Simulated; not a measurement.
## Response to strain in GeTe

The reference is GeTe (space group R3m, No. 160).

```
CELL_PARAMETERS angstrom
      2.11331     1.22012     3.63992
     -2.11331     1.22012     3.63992
      0.00000    -2.44024     3.63992
ATOMIC_POSITIONS crystal
  Ge 0.23423 0.23423 0.23423
  Te 0.76577 0.76577 0.76577
```

Cartesian axes are those of the cell as printed.

Strains are applied to the cell and any free atomic positions relax; under biaxial strain the out-of-plane vector relaxes too; under stress the whole cell relaxes.

Levels (PAW): PBE (420 eV, spin-orbit coupling left out); r2SCAN (500 eV, no SOC).

The base cell above is that of PBE; each level relaxes its own structures.

Notes on the quantities. energy relative to the base: free energy F.

```json
[
 {"case": "biaxial strain −2.84 %, plane normal [001], relaxed out of plane", "energy relative to the base, PBE": "+13 meV/atom", "energy relative to the base, r2SCAN": "+13 meV/atom"},
 {"case": "biaxial strain −1.56 %, plane normal [001], relaxed out of plane", "energy relative to the base, PBE": "+3.8 meV/atom", "energy relative to the base, r2SCAN": "?"},
 {"case": "biaxial strain −0.71 %, plane normal [001], relaxed out of plane", "energy relative to the base, PBE": "+0.8 meV/atom", "energy relative to the base, r2SCAN": "?"},
 {"case": "biaxial strain −0.62 %, plane normal [001], relaxed out of plane", "energy relative to the base, PBE": "+0.6 meV/atom", "energy relative to the base, r2SCAN": "+0.6 meV/atom"},
 {"case": "biaxial strain +3.06 %, plane normal [001], relaxed out of plane", "energy relative to the base, PBE": "+13 meV/atom", "energy relative to the base, r2SCAN": "?"},
 {"case": "biaxial strain +3.81 %, plane normal [001], relaxed out of plane", "energy relative to the base, PBE": "+21 meV/atom", "energy relative to the base, r2SCAN": "?"},
 {"case": "isotropic strain −2.64 %", "energy relative to the base, PBE": "+22 meV/atom", "energy relative to the base, r2SCAN": "?"},
 {"case": "uniaxial strain ε_zz = +1.09 %", "energy relative to the base, PBE": "+0.4 meV/atom", "energy relative to the base, r2SCAN": "+0.3 meV/atom"},
 {"case": "tensor shear ε_xy = −1.13 %", "energy relative to the base, PBE": "+1.6 meV/atom", "energy relative to the base, r2SCAN": "+1.6 meV/atom"},
 {"case": "strain tensor (xx, yy, zz, yz, xz, xy) = (−1.94, −0.55, +0.84, −1.76, +0.03, +1.32) %", "energy relative to the base, PBE": "+6.8 meV/atom", "energy relative to the base, r2SCAN": "+7.1 meV/atom"},
 {"case": "uniaxial stress, 1 GPa tension along z", "energy relative to the base, PBE": "+4.0 meV/atom", "energy relative to the base, r2SCAN": "+6.4 meV/atom"},
 {"case": "strain tensor (xx, yy, zz, yz, xz, xy) = (−1.56, −1.55, +0.16, −0.75, −0.58, −2.02) %", "energy relative to the base, PBE": "+9.5 meV/atom", "energy relative to the base, r2SCAN": "?"}
]
```

Complete the table.


- biaxial strain −1.56 %, plane normal [001], relaxed out of plane, energy relative to the base, r2SCAN: +4.0 meV/atom
- biaxial strain −0.71 %, plane normal [001], relaxed out of plane, energy relative to the base, r2SCAN: +0.8 meV/atom
- biaxial strain +3.06 %, plane normal [001], relaxed out of plane, energy relative to the base, r2SCAN: +14 meV/atom
- biaxial strain +3.81 %, plane normal [001], relaxed out of plane, energy relative to the base, r2SCAN: +22 meV/atom
- isotropic strain −2.64 %, energy relative to the base, r2SCAN: +22 meV/atom
- strain tensor (xx, yy, zz, yz, xz, xy) = (−1.56, −1.55, +0.16, −0.75, −0.58, −2.02) %, energy relative to the base, r2SCAN: +10 meV/atom

The two levels differ by at most about 2.4 meV/atom. Near ties aside, they put the cases in the same order.

Stability under load was not tested beyond the relaxation. No dispersion term is included.
